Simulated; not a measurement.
# bcc Mo (0 0 1) on silicon (0 0 1), Ga on 2 of 5 substrate sites at each interface (film strained to the substrate, started from cuts of the bulks and a machine-learned relaxation)

A periodic stack without vacuum, bcc Mo (0 0 1) on silicon (0 0 1), Ga on 2 of 5 substrate sites at each interface (film strained to the substrate, started from cuts of the bulks and a machine-learned relaxation): substrate slab Si56Ga4, film Mo48, surface cells [[-3, -1], [-1, -2]] and [[-2, 2], [-2, -2]], film strained by -3.3 and -3.3 %, outermost planes Si/Si and Mo/Mo as cut, which need not be the usual terminations and can put a slab off its formula.

The start was prepared with a machine-learned potential, and the result is one local minimum, with the in-plane cell held and forces under 0.04 eV/Å; the film can end far from its bulk form.

Computed with PBE (plane waves to 420 eV, PAW). Spin–orbit coupling is left out; the runs are not spin-polarised; PBE gaps are too small against experiment. Its k-point mesh 3×3×1, Fermi–Dirac width 0.05 eV.

- interface area = 74.8 Å²
- period = 25.26 Å
- gaps between the outermost planes at the two interfaces = 1.11 and 1.03 Å
- Mo–Si contacts across the interfaces within 1.22 times the sum of covalent radii = 60, mean 2.68 Å
- Ga–Mo contacts across the interfaces within 1.22 times the sum of covalent radii = 20, mean 2.82 Å
- hole barrier (PBE, at the middle of a substrate layer that carries a field) = 0.13 eV
- electron barrier (PBE, at the middle of a substrate layer that carries a field) = 0.48 eV
- slope of the mean potential energy in the substrate = +1.7 MV/cm × e

```xyz
108
Lattice="8.6478 0.0011 -0.1383 -0.0006 8.6495 0.0463 -0.9864 -2.3976 25.2669" Properties=species:S:1:pos:R:3 pbc="T T T"
Si     7.6425     4.9966     1.9968
Si     1.4993     5.6796     0.7332
Si     4.6156     2.0368     2.0700
Si     1.1580     3.0583     1.9159
Si    -0.7805    -0.8041     0.7474
Ga     5.4969     5.6766     0.8160
Ga     3.4679     7.7562     0.9227
Si     3.4788     3.4448     0.5189
Si    -0.8289     3.2292     0.5495
Si     5.8885     1.1017     0.4136
Si     7.4311     2.7864     4.5393
Si     3.9399     4.6196     4.3493
Si     5.7410     8.0893     4.3920
Si     2.2159     0.9788     4.6431
Si     0.4547     6.3288     4.4649
Si     5.8043     3.7882     3.1140
Si     1.9047     5.0866     3.0470
Si     3.8101     0.0998     3.1396
Si     0.2672     1.4411     3.4108
Si     7.7769     7.9223     3.0622
Si     6.5574     5.4047     7.1588
Si     3.2146     7.0745     7.2869
Si     4.8212     1.9930     7.2041
Si     1.4017     3.7410     7.2262
Si    -0.3463     0.1614     7.2629
Si     4.8682     6.3059     5.7511
Si     1.4158     7.8874     6.0198
Si     3.1120     2.8619     5.7986
Si    -0.3660     4.6132     5.9020
Si     6.5147     1.0845     5.8618
Si     7.4500     2.8061     9.8683
Si     4.0547     4.5037    10.0749
Si     5.8218    -0.6585     9.9001
Si     2.2830     1.0683     9.7716
Si     0.5707     6.2521    10.0887
Si     5.7092     3.7090     8.5682
Si     2.3225     5.3785     8.7045
Si     4.0627     0.2049     8.5328
Si     0.4998     1.9628     8.5389
Si     7.4777     7.0839     8.5531
Si     6.6447     5.3135    12.6450
Si     3.3510     7.6770    12.6188
Si     4.5978     1.1466    12.5499
Si     1.3274     3.0800    12.6460
Si     0.1057     0.9289    12.6337
Si     4.9180     6.3228    11.3655
Si     1.4437    -0.5348    11.2715
Si     3.1888     2.6338    11.2833
Si    -0.2470     4.4478    11.4265
Si     6.6624     1.0653    11.3198
Ga     6.9671     3.1179    14.8003
Ga     4.4254     5.6331    14.8253
Si     6.5373    -0.9862    15.0518
Si     4.6191     1.0592    14.9473
Si     0.3358     5.2024    15.1475
Si     5.0161     3.6762    13.5333
Si     2.2351     3.3139    14.9065
Si     2.5422    -1.1416    14.8828
Si     0.1794     1.0794    15.0201
Si     8.2013     6.9678    13.5941
Mo     4.6090     5.3619    17.9916
Mo     0.2580     5.3845    18.0657
Mo     2.4525     3.2009    18.0320
Mo     4.5849     1.0820    17.9807
Mo     6.7382     3.2253    17.9502
Mo     0.2877     1.0214    18.0539
Mo     2.4242    -1.1006    18.0064
Mo     6.7777    -1.1256    17.9249
Mo     4.5497     3.2490    16.2235
Mo     0.2761     3.1800    16.6132
Mo     2.4113     1.0662    16.3268
Mo     4.5549    -1.0644    16.5173
Mo     6.7384     1.0593    16.4391
Mo     0.2793    -1.1336    16.2650
Mo     2.4054     5.3827    16.5085
Mo     6.7396     5.3930    16.3631
Mo     4.6492     5.3492    21.2018
Mo     0.3279     5.3596    21.2667
Mo     2.4840     3.1975    21.2283
Mo     4.6523     1.0372    21.1793
Mo     6.8082     3.1942    21.1716
Mo     0.3277     1.0353    21.2683
Mo     2.4906    -1.1262    21.2000
Mo     6.8166    -1.1242    21.1216
Mo     4.6240     3.2045    19.6466
Mo     0.2984     3.2012    19.7483
Mo     2.4619     1.0419    19.6736
Mo     4.6285    -1.1195    19.6502
Mo     6.7933     1.0452    19.6102
Mo     0.3033    -1.1215    19.6847
Mo     2.4657     5.3663    19.7006
Mo     6.7862     5.3651    19.6215
Mo     4.7137     5.3075    24.3761
Mo     0.3410     5.3599    24.5036
Mo     2.5221     3.1709    24.4154
Mo     4.6960     1.0259    24.3705
Mo     6.8563     3.1909    24.6450
Mo     0.3483     1.0328    24.5810
Mo     2.5395    -1.1533    24.4610
Mo     6.9268    -1.1998    24.2641
Mo     4.6835     3.1765    22.8559
Mo     0.3387     3.1916    22.9643
Mo     2.5160     1.0189    22.8742
Mo     4.6701    -1.1324    22.8403
Mo     6.8397     1.0466    22.8150
Mo     0.3810    -1.1270    22.8905
Mo     2.5010     5.3608    22.9040
Mo     6.8470     5.3295    22.7999
```
